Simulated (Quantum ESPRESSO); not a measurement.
The steps of a band-structure calculation for InOF2 (C2, 4 atoms in the cell) with Quantum ESPRESSO.

Method of the run: PBEsol, GBRV 1.5 ultrasoft (PBESOL) pseudopotentials (plane waves; Quantum ESPRESSO 7.5), without spin polarisation. The cell holds an odd number of valence electrons (33), so these bands are necessarily metallic; a magnetic state, which could split them and open a gap, was not tried.

Step 1 (scf):

```fortran
&control
  calculation = 'scf',
  prefix = 'InOF2',
  outdir = './work',
  pseudo_dir = './',
  tprnfor = .true.,
  tstress = .true.,
/
&system
  ibrav = 0,
  celldm(1) = 7.7411085238,
  nat = 4,
  ntyp = 3,
  ecutwfc = 40,
  ecutrho = 200,
  occupations = 'smearing',
  smearing = 'gaussian',
  degauss = 0.00147,
/
&electrons
  conv_thr = 1.0d-10,
  mixing_beta = 0.3,
/
ATOMIC_SPECIES
In   114.8180  in_pbesol_v1.4.uspp.F.UPF
O     15.9990  o_pbesol_v1.2.uspp.F.UPF
F     18.9984  f_pbesol_v1.4.uspp.F.UPF
ATOMIC_POSITIONS crystal
In    0.9941700000    0.0058300000    0.0000000000
O     0.1472400000    0.8527600000    0.5000000000
F     0.4904000000    0.1228200000    0.1242300000
F     0.8771800000    0.5096000000    0.8757700000
K_POINTS automatic
3 3 3  0 0 0
CELL_PARAMETERS alat
   0.7713079651    -0.6364621143     0.0000000000
   0.7713079651     0.6364621143     0.0000000000
  -0.1353687467     0.0000000000     0.9590937231
```

Step 2 (bands):

```fortran
&control
  calculation = 'bands',
  prefix = 'InOF2',
  outdir = './work',
  pseudo_dir = './',
  verbosity = 'high',
/
&system
  ibrav = 0,
  celldm(1) = 7.7411085238,
  nat = 4,
  ntyp = 3,
  ecutwfc = 40,
  ecutrho = 200,
  occupations = 'smearing',
  smearing = 'gaussian',
  degauss = 0.00147,
  nbnd = 25,
/
&electrons
  conv_thr = 1.0d-10,
  startingwfc = 'random',
  diago_thr_init = 1.0d-6,
  diagonalization = 'cg',
/
ATOMIC_SPECIES
In   114.8180  in_pbesol_v1.4.uspp.F.UPF
O     15.9990  o_pbesol_v1.2.uspp.F.UPF
F     18.9984  f_pbesol_v1.4.uspp.F.UPF
ATOMIC_POSITIONS crystal
In    0.9941700000    0.0058300000    0.0000000000
O     0.1472400000    0.8527600000    0.5000000000
F     0.4904000000    0.1228200000    0.1242300000
F     0.8771800000    0.5096000000    0.8757700000
K_POINTS crystal_b
16
  0.00000000   0.00000000   0.00000000  13  ! G
  0.46305060   0.46305060  -0.66799103   2  ! Y
  0.36071870   0.36071870  -0.73675436   5  ! F
  0.50000000   0.50000000  -0.50000000   3  ! L
  0.61502560   0.38497440  -0.50000000   1  ! I
  0.38497440  -0.38497440   0.50000000   9  ! I1
  0.00000000   0.00000000   0.50000000  11  ! Z
  0.56538251   0.56538251   0.40077229  11  ! H
  0.63928130   0.63928130  -0.26324564   1  ! F1
  0.43461749  -0.56538251  -0.40077229   2  ! H1
  0.53694940  -0.46305060  -0.33200897   5  ! Y1
  0.50000000  -0.50000000   0.00000000  12  ! X
  0.00000000   0.00000000   0.00000000  11  ! G
  0.50000000   0.00000000  -0.50000000   1  ! N
  0.50000000   0.00000000   0.00000000   8  ! M
  0.00000000   0.00000000   0.00000000   1  ! G
CELL_PARAMETERS alat
   0.7713079651    -0.6364621143     0.0000000000
   0.7713079651     0.6364621143     0.0000000000
  -0.1353687467     0.0000000000     0.9590937231
```

Step 3 (bands.x):

```fortran
&bands
  prefix = 'InOF2',
  outdir = './work',
  filband = 'bands.dat',
  lsym = .false.,
/
```

Output of bands (abridged):

```
     Atomic positions and unit cell read from directory:
     ./work/InOF2.save/

     Message from routine setup:
     using ibrav=0 with symmetry is DISCOURAGED, use correct ibrav instead
     G-vector sticks info
     --------------------
     sticks:   dense  smooth     PW     G-vecs:    dense   smooth      PW
     Sum         933     747    231                20833    14959    2595

     bravais-lattice index     =            0
   [... lines left out ...]
     unit-cell volume          =     436.8184 (a.u.)^3
   [... lines left out ...]
        k(    1) = (   0.0000000   0.0000000   0.0000000), wk =   0.0208333
        k(    2) = (   0.0461804   0.0000000  -0.0470575), wk =   0.0208333
        k(    3) = (   0.0923607   0.0000000  -0.0941150), wk =   0.0208333
   [... 93 lines left out ...]

     Dense  grid:    20833 G-vectors     FFT dimensions: (  36,  36,  36)

     Smooth grid:    14959 G-vectors     FFT dimensions: (  32,  32,  32)

     The potential is recalculated from file :
     ./work/InOF2.save/charge-density

     Band Structure Calculation
     CG style diagonalization

     ethr =  1.00E-06,  avg # of iterations = 25.9

     End of band structure calculation

          k = 0.0000 0.0000 0.0000 (  1865 PWs)   bands (ev):

   -19.3457 -18.9567 -14.2007 -10.1314 -10.1184  -9.8957  -9.6980  -9.3819
    -2.0478  -1.5385  -0.7688  -0.3100  -0.0957   0.1452   0.9400   1.3930
     1.5298   4.5908  11.9062  12.5942  12.6628  14.7785  18.0766  18.2489
    18.3392

          k = 0.0462 0.0000-0.0471 (  1869 PWs)   bands (ev):

   -19.3417 -18.9571 -14.1946 -10.1364 -10.1215  -9.8975  -9.7031  -9.3782
    -2.0902  -1.5693  -0.7144  -0.3100  -0.1034   0.1540   0.9065   1.3782
     1.5334   4.6881  11.9303  12.4611  12.7337  14.8239  17.8069  18.1215
    18.4539

   [... 94 blocks of this kind left out ...]
```

Output of bands.x (abridged):

```
     Reading xml data from directory:

     ./work/InOF2.save/

     G-vector sticks info
     --------------------
     sticks:   dense  smooth     PW     G-vecs:    dense   smooth      PW
     Sum         933     747    231                20833    14959    2595

     Reading collected, re-writing distributed wavefunctions
     high-symmetry point:  0.0000 0.0000 0.0000   x coordinate   0.0000
     high-symmetry point:  0.6003 0.0000-0.6117   x coordinate   0.8571
     high-symmetry point:  0.4677 0.0000-0.7022   x coordinate   1.0177
     high-symmetry point:  0.6482 0.0000-0.4298   x coordinate   1.3444
     high-symmetry point:  0.6482-0.1807-0.4298   x coordinate   1.5252
     high-symmetry point:  0.0000-0.6049 0.5213   x coordinate   1.5252
   [... 5 lines left out ...]
     high-symmetry point:  0.0000-0.7856 0.0000   x coordinate   4.0519
     high-symmetry point:  0.0000 0.0000 0.0000   x coordinate   4.8375
     high-symmetry point:  0.3241-0.3928-0.4756   x coordinate   5.5343
     high-symmetry point:  0.3241-0.3928 0.0457   x coordinate   5.5343
     high-symmetry point:  0.0000 0.0000 0.0000   x coordinate   6.0456

     Plottable bands (eV) written to file bands.dat.gnu
     Bands written to file bands.dat

   JOB DONE.
```

The starting cell comes from a database of computed structures (which also holds hypothetical and non-ambient phases and stackings), without a prior relaxation at this level.
